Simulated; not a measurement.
# Ge (diamond structure), cut as sphere centred on an atom, 59 Ge atoms under an ending of 48 H atoms, 1.39 nm across, dimers on {100} faces

Computed with PBE (plane waves to 420 eV, PAW).

k-points: zone centre alone; occupations: Fermi-Dirac, 0.020 eV; spin polarisation not allowed. No spin-orbit coupling.

Levels round the gap, from the highest filled one. The participation number counts the atoms that a level spreads over, the last column its weight on the outer atoms and the ending.

```csv
level,E (eV),participation number,weight
"filled, level 430",-0.35,29,0.69
"filled, level 431",-0.32,31,0.71
"filled, level 432",-0.16,42,0.68
"filled, level 433",-0.12,39,0.50
"filled, level 434",-0.10,37,0.68
"filled, level 435",-0.08,39,0.55
"filled, level 436",-0.05,33,0.62
"filled, level 437",0.00,25,0.52
"empty, level 438",2.17,40,0.85
"empty, level 439",2.45,42,0.83
"empty, level 440",2.54,57,0.79
"empty, level 441",2.58,37,0.81
"empty, level 442",2.75,60,0.79
"empty, level 443",2.79,30,0.47
"empty, level 444",2.85,64,0.74
"empty, level 445",2.94,49,0.64
```
